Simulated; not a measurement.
For CsCl-type AuZn (cubic form, which distorts at low temperature), PBE-D3(BJ) (PAW) gives:

| Quantity | Value |
|---|---|
| lattice parameter a | 3.140 Å |
| TO(Γ) frequency | 147 cm⁻¹ |
| elastic constant C11 | 140 GPa |
| elastic constant C44 | 56.7 GPa |
| Voigt–Reuss–Hill shear modulus | 21.8 GPa |
| enthalpy of formation | -0.221 eV/atom |

**Question.** What does r²SCAN (plane waves, PAW) give for the same quantities?

**Answer.** 
- lattice constant a: 3.149 Å (goes up by 0.3 %)
- zone-centre TO phonon frequency: 136 cm⁻¹ (decreases by 7.5 %)
- elastic constant C11: 138 GPa (stays essentially unchanged)
- elastic constant C44: 51.1 GPa (shrinks by 9.9 %)
- Voigt–Reuss–Hill shear modulus: 18.5 GPa (falls by 15 %)
- formation enthalpy: -0.220 eV/atom (moves by +0.001 eV/atom)

For comparison: formation enthalpy -0.235 eV/atom (measured, uncertainty and temperature not stated, no zero-point or thermal correction; as tabulated in Nepal et al. (2020), arXiv:2007.11150).

Changes are worked out from the printed values.

Unless a cell is named, each level is at its own relaxed cell (PBE-D3(BJ) 15.47, r²SCAN 15.61 Å³/atom).

Levels without +SOC leave out spin–orbit coupling, which shifts energies and cells of such heavy elements.

Caveats: symmetry holds this phase in the static calculation, where it need not be a minimum (PBE-D3(BJ), r²SCAN); the dispersion coefficients are held fixed in the derivatives (PBE-D3(BJ)). The program's density-functional and Hartree–Fock values are scalar-relativistic unless marked +SOC, with PAW data made under PBE.
